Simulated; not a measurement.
Take WSi2 (space group I4/mmm, No. 139; a = 3.229 Å, c = 7.870 Å; relaxed with 0.1 eV smearing) as the base. Axes: x, y, z lie along a, b, c of the conventional cell.

Method: DFT with PBE, PAW potentials and a 420 eV plane-wave cutoff, spin-orbit coupling left out.

The change: the cell is stretched by 1.00 % along x with no lateral relaxation, atoms relaxed at fixed cell.

Question: Predict the stress tensor and what it implies for the stiffness.

Answer: Stress of the strained cell less that of the base (GPa, compression positive):
```
   -4.0     0.0     0.0
    0.0    -1.1     0.0
    0.0     0.0    -0.9
```

Then −Δσ_ii/ε with ε = 0.0100 gives relaxed-ion elastic constants: C11 ≈ 402 GPa, C12 ≈ 115 GPa and C13 ≈ 91 GPa.

Whether these cells are dynamically stable was not tested. The final runs are not spin-polarised.
